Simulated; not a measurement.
## Response to strain in hypothetical diamond Au

The parent structure is Au in the diamond structure (space group Fd-3m, No. 227; a = 6.162 Å; a hypothetical phase, not in the database extracts checked; relaxed with 0.1 eV smearing). Axes: x, y, z lie along the cube axes.

Strains are applied to the cell and any free atomic positions relax; under biaxial strain the out-of-plane vector relaxes too; under stress the whole cell relaxes.

Calculations: PBE/PAW, scalar-relativistic without spin-orbit coupling.

Notes on the quantities. energy relative to the base: free energy F.

```csv
case,energy relative to the base,space group,volume per atom
base,0 meV/atom,Fd-3m (No. 227),29.24 Å³
"biaxial strain −0.70 %, plane normal [001], relaxed out of plane",-0.2 meV/atom,I4_1/amd (No. 141),29.30 Å³
"biaxial strain +2.11 %, plane normal [111], relaxed out of plane",-0.644 eV/atom,R-3m (No. 166),17.74 Å³
isotropic strain −1.70 %,+14 meV/atom,Fd-3m (No. 227),27.78 Å³
"uniaxial stress, 5 GPa tension along x",-0.588 eV/atom,I4_1/amd (No. 141),19.84 Å³
tensor shear ε_xy = +3.25 %,-1.9 meV/atom,Imma (No. 74),29.21 Å³
"uniaxial stress, 8 GPa tension along x",-0.568 eV/atom,I4_1/amd (No. 141),20.16 Å³
```

Stability under load was not tested beyond the relaxation. Under biaxial strain −0.70 %, plane normal [001], relaxed out of plane, biaxial strain +2.11 %, plane normal [111], relaxed out of plane and tensor shear ε_xy = +3.25 % the cell ends below the base's energy or with stress of the wrong sign: the atoms slid into a distortion or the cell is elastically unstable, so the base is not a stable minimum at this level. Under biaxial strain +2.11 %, plane normal [111], where the cell collapsed along the normal, and under uniaxial stress, 5 GPa tension along x and uniaxial stress, 8 GPa tension along x the cell changed shape so far that it is another structure.
